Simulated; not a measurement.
Reference: BeSe (F-43m), r2SCAN with spin-orbit coupling, rigid bands (plane waves, PAW); axes and stresses refer to this cell.

```yaml
crystal:
  lattice:
    - [0.00000, 2.58108, 2.58108]
    - [2.58108, 0.00000, 2.58108]
    - [2.58108, 2.58108, 0.00000]
  atoms:
    - { symbol: Be, position: [0.00000, 0.00000, 0.00000] }
    - { symbol: Se, position: [0.25000, 0.25000, 0.25000] }
```

The hole conductivity mass is 0.59 mₑ. The Seebeck coefficient, p-type 1e19 cm⁻³ is 295 μV/K and the band gap comes out as 2.98 eV.

Problem. Change: hydrostatic pressure -2 GPa. What happens to hole conductivity mass, Seebeck coefficient, p-type 1e19 cm⁻³, band gap?

Solution. hole conductivity mass moves little, to 0.60 mₑ; Seebeck coefficient, p-type 1e19 cm⁻³ moves little, to 298 μV/K; band gap moves little, to 3.04 eV.

Problem. Change: hydrostatic pressure 10 GPa. What happens to hole conductivity mass, Seebeck coefficient, p-type 1e19 cm⁻³, band gap?

Solution. hole conductivity mass decreases to 0.53 mₑ; Seebeck coefficient, p-type 1e19 cm⁻³ decreases to 283 μV/K; band gap falls to 2.74 eV.

Problem. Change: hydrostatic pressure 2 GPa. What happens to hole conductivity mass, Seebeck coefficient, p-type 1e19 cm⁻³, band gap?

Solution. hole conductivity mass moves little, to 0.57 mₑ; Seebeck coefficient, p-type 1e19 cm⁻³ moves little, to 292 μV/K; band gap moves little, to 2.93 eV.

Problem. Change: hydrostatic pressure 5 GPa. What happens to hole conductivity mass, Seebeck coefficient, p-type 1e19 cm⁻³, band gap?

Solution. hole conductivity mass falls to 0.55 mₑ; Seebeck coefficient, p-type 1e19 cm⁻³ moves little, to 288 μV/K; band gap shrinks to 2.86 eV.

Masses are for dilute carriers at 300 K, harmonic means over directions unless an axis is named. Seebeck coefficients are for the stated density at 300 K, with one relaxation time for all states and whether or not that doping can be reached. Stresses and pressures are the targets of the relaxation.  The structure type is held under load, also where the real crystal would transform.
